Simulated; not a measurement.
```
AlN
1.0
    3.30159     0.00000     0.00000
   -1.65079     2.85926     0.00000
    0.00000     0.00000     4.05984
Al N
2 2
Direct
  0.33333   0.66667   0.75000
  0.66667   0.33333   0.25000
  0.33333   0.66667   0.25000
  0.66667   0.33333   0.75000
```

No spin polarisation.

Method: PBEsol (PAW, no SOC). Settings: 11×11×8 k-points, 0.05 eV Fermi–Dirac smearing.

### Question
Predict the electron mass, stress and gap character.

### Answer
Electron mass: 0.37 mₑ along z, 0.30 mₑ across (at Γ)
Stress (xx, yy, zz, yz, xz, xy; compression positive): (2.78, 2.78, 6.77, 0.00, 0.00, 0.00) GPa
Gap character: direct at Γ

The cells carry an imposed strain or load. Masses are band curvatures over ±0.01 Å⁻¹ around the edge. Whether these cells are dynamically stable was not tested. The cell was made from AlN (space group P6_3/mmc, No. 194; a cell from a computed database, its experimental status unchecked) by this change: uniaxial strain ε_zz = −1.96 %. This is not the structure that AlN has at room temperature and ambient pressure.
